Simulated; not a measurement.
Starting structure for a constructed model of the (111)A surface of zinc-blende GaAs, Ga-terminated, 2x2 Si adatom at T4 (bottom of the slab: 3 H on 4 bottom sites).

```
CELL_PARAMETERS angstrom
      8.12558     0.00000     0.00000
     -4.06279     7.03696     0.00000
      0.00000     0.00000    30.00000
ATOMIC_POSITIONS crystal
  As 0.00000 0.00000 0.32014
  As 0.50000 0.00000 0.32014
  As 0.00000 0.50000 0.32014
  As 0.50000 0.50000 0.32014
  Ga 0.33333 0.16667 0.34778
  Ga 0.83333 0.16667 0.34778
  Ga 0.33333 0.66667 0.34778
  Ga 0.83333 0.66667 0.34778
  As 0.33333 0.16667 0.43071
  As 0.83333 0.16667 0.43071
  As 0.33333 0.66667 0.43071
  As 0.83333 0.66667 0.43071
  Ga 0.16667 0.33333 0.45836
  Ga 0.66667 0.33333 0.45836
  Ga 0.16667 0.83333 0.45836
  Ga 0.66667 0.83333 0.45836
  As 0.16667 0.33333 0.54129
  As 0.66667 0.33333 0.54129
  As 0.16667 0.83333 0.54129
  As 0.66667 0.83333 0.54129
  Ga 0.00000 0.00000 0.56893
  Ga 0.50000 0.00000 0.56893
  Ga 0.00000 0.50000 0.56893
  Ga 0.50000 0.50000 0.56893
  As 0.00000 0.00000 0.65186
  As 0.50000 0.00000 0.65186
  As 0.00000 0.50000 0.65186
  As 0.50000 0.50000 0.65186
  Ga 0.33333 0.16667 0.67951
  Ga 0.83333 0.16667 0.67951
  Ga 0.33333 0.66667 0.67951
  Ga 0.83333 0.66667 0.67951
  H  0.00000 0.00000 0.26814
  H  0.50000 0.00000 0.26814
  H  0.00000 0.50000 0.26814
  Si 0.50000 0.00000 0.73186
```

The numbers are results of PBE (plane waves to 420 eV, PAW), not measurements.

Model: 36-atom slab, 13.9 Å thick at the start with caps and adatoms (thin: gaps and levels are the slab's own), 3x3x1 mesh, Fermi-Dirac 0.025 eV, dipole correction, 8 atoms held, the rest relaxed; held to the start's symmetry, so lower structures may exist; spin-polarised, no spin-orbit, no U. Held atoms (counted from 1): 9, 10, 11, 12, 13, 14, 15, 16.

**Question.** Which atoms move most when this structure relaxes, how far, and what energy is gained?

**Answer.** the energy falls by 1.59 eV. In PBE it is, or lies within 0.01 eV a 1x1 cell of, the lowest of the 2 structures of its composition computed so far; subsurface sites and larger cells were not tried. Moves over a fifth of the largest (Å, atoms counted from 1):

| atom | Δx | Δy | Δz |
|---|---|---|---|
| Ga32 | 0.00 | 0.00 | -0.51 |
| As26 | 0.00 | 0.00 | -0.40 |
| Ga22 | 0.00 | 0.00 | -0.36 |
| As4 | 0.00 | 0.00 | -0.35 |
| Ga29 | 0.19 | -0.11 | 0.13 |
| Ga30 | -0.19 | -0.11 | 0.13 |
| Ga31 | 0.00 | 0.22 | 0.13 |
| H34 | 0.03 | 0.02 | 0.21 |
| H33 | -0.03 | 0.03 | 0.20 |
| H35 | 0.01 | -0.04 | 0.20 |
| As25 | 0.00 | 0.08 | 0.18 |
| As27 | 0.07 | -0.04 | 0.18 |
| As28 | -0.07 | -0.04 | 0.17 |
| As2 | -0.03 | -0.01 | 0.17 |
| Ga5 | 0.00 | 0.18 | -0.01 |
| Ga7 | 0.16 | -0.09 | -0.01 |
| Ga8 | -0.16 | -0.09 | 0.01 |
| As1 | 0.03 | -0.02 | 0.17 |
| As3 | 0.00 | 0.03 | 0.17 |
| Ga21 | 0.00 | 0.03 | 0.10 |
| Ga23 | 0.03 | -0.02 | 0.10 |

Path of the relaxation:

| step | E − E_final (eV) |
|---|---|
| 1 | 1.586 |
| 3 | 0.158 |
| 4 | 0.108 |
| 6 | 0.053 |
| 7 | 0.012 |
| 9 | 0.003 |
| 10 | 0.001 |
| 13 | 0.000 |
